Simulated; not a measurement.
Starting structure for a constructed model of the (0001) surface of hcp Hf, a layer of Ga in place of the second plane (bottom of the slab: a bare face, its two planes held).

```
CELL_PARAMETERS angstrom
      3.20485     0.00000     0.00000
     -1.60243     2.77549     0.00000
      0.00000     0.00000    28.50000
ATOMIC_POSITIONS crystal
  Hf 0.66667 0.33333 0.28891
  Hf 0.33333 0.66667 0.37781
  Hf 0.66667 0.33333 0.46671
  Hf 0.33333 0.66667 0.55561
  Ga 0.66667 0.33333 0.63335
  Hf 0.33333 0.66667 0.71109
```

The numbers are results of PBE (plane waves to 420 eV, PAW), not measurements.

Model: 6-atom slab, 12.0 Å thick at the start, 13x13x1 mesh, Fermi-Dirac 0.1 eV, dipole correction, 2 atoms held, the rest relaxed; symmetry of the start imposed; no spin, no spin-orbit, no U. Held atoms (counted from 1): 1, 2.

Q: Which atoms move most when this structure relaxes, how far, and what energy is gained?

A: the energy falls by 0.033 eV. It is one candidate, not shown to be the stable structure of the face. Moves over a fifth of the largest (Å, atoms counted from 1):

```json
[
 {"atom": "Hf6", "Δx": "0.00", "Δy": "0.00", "Δz": "0.17"},
 {"atom": "Ga5", "Δx": "0.00", "Δy": "0.00", "Δz": "0.12"},
 {"atom": "Hf3", "Δx": "0.00", "Δy": "0.00", "Δz": "0.07"}
]
```

Path of the relaxation:

```json
[
 {"step": "1", "E − E_final (eV)": "0.033", "largest force component (eV/Å)": "0.493"},
 {"step": "2", "E − E_final (eV)": "0.010", "largest force component (eV/Å)": "0.394"},
 {"step": "3", "E − E_final (eV)": "0.000", "largest force component (eV/Å)": "0.038"},
 {"step": "4", "E − E_final (eV)": "0.000", "largest force component (eV/Å)": "0.005"}
]
```
